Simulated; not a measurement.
Start of a relaxation of cubic SrZrO3 (0 0 1) on beta Ga2O3 (1 0 0), 2 anions of the cut taken off so that formal charges cancel (film strained to the substrate, started from cuts of the bulks and a machine-learned relaxation; slabs Ga28O44 and Sr6Zr4O12, which can lie off the formulas), prepared with a machine-learned potential:

```xyz
94
Lattice="5.8773 0.0000 0.0383 0.0000 6.1668 -0.0190 -1.7388 0.6665 33.0477" Properties=species:S:1:pos:R:3 pbc="T T T"
Ga     1.1595     6.1535    12.2574
Ga     1.1615     3.0735    12.2677
Ga     2.5920     1.4978     4.0220
Ga     2.7285     4.5764     4.1863
Ga     1.0443     1.4819     0.7517
Ga     1.4260     4.5612     1.2611
Ga     5.4676     6.1329     3.1304
Ga     5.4862     3.0233     3.1408
O      2.2810     6.0710     0.4599
O      2.2295     3.0642     0.4122
O      4.1861     1.4986     3.0369
O      4.2901     4.5729     3.2116
O      5.7110     6.0170     1.2169
O      5.7038     3.1118     1.1961
O      1.0377     1.4951     2.9792
O      1.1742     4.5522     3.1223
O      2.6113     6.1679     5.1154
O      2.6127     2.9960     5.1318
O      1.2124     1.5270    11.2349
O      1.2116     4.6101    11.2227
Ga    -0.2820     1.5035     6.1899
Ga    -0.2731     4.5887     6.1325
Ga     4.0981     6.1470    10.1123
Ga     4.0993     3.0675    10.1214
Ga     2.7508     6.1447     7.0621
Ga     2.7540     3.0362     7.0744
Ga     1.0653     1.5210     9.2695
Ga     1.0734     4.6051     9.2489
O      3.9802     1.5061     7.1594
O      3.9654     4.5922     7.0724
O     -0.1391     6.1439     9.2082
O     -0.1385     3.0647     9.2161
O      1.3034     1.5086     7.2416
O      1.3019     4.5952     7.2039
O      2.5076     6.1341     9.0857
O      2.5081     3.0664     9.0943
O      4.0526     1.5274    11.1669
O      4.0533     4.6105    11.1622
O     -0.2622     6.1474     5.0975
O     -0.2617     3.0213     5.1132
Ga    -0.3505     1.5456    16.1792
Ga    -0.3514     4.6370    16.1940
Ga     4.1921     1.5346    13.1298
Ga     4.1905     4.6165    13.1278
Ga     2.4949     6.1760    15.2992
Ga     2.4998     3.0835    15.3145
O     -0.4771     6.1588    13.1353
O     -0.4762     3.0758    13.1429
O      1.2727     1.5483    15.2639
O      1.2774     4.6280    15.2839
O      2.7509     6.1592    13.2881
O      2.7517     3.0813    13.2986
O      3.9433     1.5454    15.1708
O      3.9454     4.6255    15.1743
O     -0.3790     6.1894    17.2354
O     -0.3880     3.0835    17.2436
Ga     2.5678     1.5534    18.3244
Ga     2.5273     4.6488    18.2476
Ga    -0.2590     6.1858    19.2505
Ga    -0.2259     3.1044    19.2220
Ga     3.9980     1.5851    21.3582
Ga     3.8776     4.6132    21.2076
O      0.9987     1.5564    19.3341
O      0.9503     4.6541    19.2156
O      2.9203     6.1809    22.0132
O      2.8612     3.0961    21.8101
O      4.1176     1.5314    19.3715
O      4.0788     4.6828    19.3145
O     -0.5435     6.2045    21.2203
O     -0.5458     3.1284    21.1368
O      2.6088     6.1979    17.2471
O      2.6077     3.0806    17.2715
Sr     1.0151     1.6963    22.3789
Sr     4.2823     5.4865    24.0711
Zr     1.4325     5.2480    26.0479
Zr     4.2981     2.2937    25.7786
O      2.8684     3.7541    25.4107
O      0.0829     0.5940    26.4243
O     -0.1669     3.8596    26.0340
O      2.9628     0.4649    25.8307
O      4.9281     1.6725    24.0060
Sr     1.2841     2.2133    27.9765
Sr     4.3471     5.6202    27.9700
Zr     1.3905     5.2728    29.9010
Zr     4.2313     2.3375    30.0636
O      2.7687     3.7981    30.5325
O     -0.0496     0.6153    29.7123
O     -0.2334     3.8631    29.7795
O      2.8899     0.5035    30.0590
O      1.8367     4.8621    27.9742
O      3.8787     2.1887    27.9619
Sr     2.2877     2.2069    33.3144
Sr     4.3228     5.5225    31.8131
O      4.4206     1.9194    32.0160
```

Computed with PBE (plane waves to 420 eV, PAW). Spin–orbit coupling is left out; the runs are not spin-polarised. Its k-point mesh 4×4×1, Fermi–Dirac width 0.05 eV.

Held fixed: cell quantities a, b, gamma; free forces relaxed under 0.04 eV/Å.

Q: What does it relax into, and how much energy is released?

A: The energy falls by 1.616 eV, and the end has space group P1.

```xyz
94
Lattice="5.8721 0.0010 0.2486 0.0005 6.1667 -0.0410 -0.5508 0.5465 32.4298" Properties=species:S:1:pos:R:3 pbc="T T T"
Ga     1.5810     6.1820    12.1158
Ga     1.5817     3.0987    12.1357
Ga     3.2614     1.5412     4.1145
Ga     3.5236     4.6149     3.9997
Ga     0.9693     1.5281     0.1125
Ga     2.1003     4.0094     0.7462
Ga     6.4764     6.0824     3.1461
Ga     6.1365     2.9041     3.1967
O      2.9318     4.9860    -0.6152
O      2.6569     2.2928     0.1409
O      4.8695     1.4532     3.1197
O      5.1959     4.5955     3.2010
O      6.4991     6.0744     1.2195
O      6.2334     3.1777     1.2060
O      1.7645     1.5354     2.9706
O      2.2708     4.6930     2.5800
O      3.2817     6.1285     5.0265
O      3.2882     3.1158     5.0501
O      1.6746     1.5498    11.0978
O      1.6742     4.6338    11.0754
Ga     0.3810     1.4925     5.9974
Ga     0.3902     4.5831     5.9777
Ga     4.6073     6.1681    10.0852
Ga     4.6092     3.0839    10.1103
Ga     3.3639     6.1434     6.9997
Ga     3.3724     3.0773     7.0277
Ga     1.6058     1.5373     9.1413
Ga     1.5974     4.6211     9.1219
O      4.5822     1.5210     7.0583
O      4.5978     4.6122     7.0634
O      0.3935     6.1652     8.9846
O      0.3942     3.0751     9.0077
O      1.9265     1.5249     7.0990
O      1.9214     4.6017     7.0993
O      3.0551     6.1633     8.9768
O      3.0587     3.0735     8.9997
O      4.5062     1.5483    11.1388
O      4.5085     4.6339    11.1165
O      0.4996     6.1108     4.9037
O      0.4515     3.0321     4.9299
Ga    -0.0619     1.5814    15.9881
Ga    -0.0652     4.6620    15.9903
Ga     4.5713     1.5630    13.1270
Ga     4.5713     4.6460    13.1107
Ga     2.8059     6.2058    15.2063
Ga     2.8075     3.1166    15.2288
O     -0.0906     6.1867    12.9120
O     -0.0907     3.1044    12.9299
O      1.5854     1.5779    15.1026
O      1.5902     4.6592    15.1119
O      3.1340     6.1855    13.1903
O      3.1344     3.1085    13.2092
O      4.2612     1.5780    15.1152
O      4.2655     4.6571    15.1038
O     -0.1496     6.2206    16.9970
O     -0.1453     3.1196    17.0263
Ga     2.8662     1.5997    18.2436
Ga     2.7090     4.6870    18.1641
Ga    -0.1301     6.2472    19.0183
Ga    -0.0855     3.1074    19.0507
Ga     4.4235     1.6204    21.8577
Ga     4.0338     4.6175    21.2480
O      1.2413     1.5893    19.1797
O      1.0678     4.6933    18.9988
O      3.2269     6.0562    22.2739
O      3.1709     3.0852    21.9743
O      4.3899     1.6010    19.3165
O      4.1794     4.7066    19.3379
O     -0.3456     6.2136    20.9599
O     -0.2924     3.2128    20.9773
O      2.8743     6.2295    17.1457
O      2.8715     3.1255    17.1728
Sr     1.4448     1.5767    21.8255
Sr     5.2830     5.2695    23.9133
Zr     2.2723     5.0686    25.6230
Zr     5.2343     2.0913    25.5275
O      3.9052     3.7294    25.4827
O      0.8418     0.4248    25.5743
O      0.8626     3.7074    25.0247
O      3.7969     0.4802    25.8814
O      5.3327     1.5874    23.5828
Sr     2.1325     1.9135    27.4914
Sr     5.1448     5.1076    27.6387
Zr     2.0826     5.1186    29.5982
Zr     5.0033     2.0733    29.5790
O      3.7363     3.7705    29.5532
O      0.6364     0.4296    29.2772
O      0.6229     3.7329    29.8554
O      3.6212     0.5537    29.2322
O      2.0226     4.7174    27.5278
O      5.5043     2.4222    27.6102
Sr     3.3383     1.1131    33.4354
Sr     4.9402     5.1785    31.3337
O      4.9357     1.6957    31.6109
```
